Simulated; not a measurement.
Start of a relaxation of Pb(Se,Te) alloy cell Pb2SeTe (rock salt start), prepared with a machine-learned potential:

```xyz
16
Lattice="-0.0001 6.3919 6.3903 6.3901 0.0000 6.3901 6.3903 6.3919 -0.0001" Properties=species:S:1:pos:R:3 pbc="T T T"
Pb     0.0000     0.1040     0.0000
Pb     3.0892     3.1959    -0.1060
Pb     3.1951    -0.1040     3.1951
Pb     6.4896     3.1959     3.2944
Pb    -0.0995     3.1959     3.0957
Pb     3.1951     6.4959     3.1951
Pb     3.3009     3.1959     6.4961
Pb     6.3901     6.2878     6.3901
Te     3.1951     3.1959     3.1951
Se     6.3902     6.3919     3.1950
Se     6.3901     3.1959     6.3901
Te     9.5853     6.3919     6.3901
Te     3.1950     6.3919     6.3902
Te     6.3901     9.5878     6.3901
Se     6.3901     6.3919     9.5853
Se     9.5852     9.5878     9.5852
```

The numbers are results of PBE (plane waves to 420 eV, PAW), not measurements. Spin–orbit coupling is left out. Its k-point mesh 4×4×4, Fermi–Dirac width 0.01 eV.

Held fixed: nothing of the cell; free forces relaxed under 0.03 eV/Å.

Problem. What does it relax into, and how much energy is released?

Solution. The energy falls by 0.046 eV, and the end has space group Imma, which the start had and the run cannot lower.

```xyz
16
Lattice="-0.0027 6.4003 6.4008 6.3981 0.0000 6.3981 6.4008 6.4003 -0.0027" Properties=species:S:1:pos:R:3 pbc="T T T"
Pb     0.0000     0.0692     0.0000
Pb     3.1278     3.2001    -0.0739
Pb     3.1990    -0.0692     3.1990
Pb     6.4631     3.2001     3.2614
Pb    -0.0651     3.2001     3.1367
Pb     3.1990     6.4695     3.1990
Pb     3.2702     3.2001     6.4720
Pb     6.3981     6.3310     6.3981
Te     3.1990     3.2001     3.1990
Se     6.3994     6.4003     3.1977
Se     6.3981     3.2001     6.3981
Te     9.5984     6.4003     6.3967
Te     3.1977     6.4003     6.3994
Te     6.3981     9.6004     6.3981
Se     6.3967     6.4003     9.5984
Se     9.5971     9.6004     9.5971
```
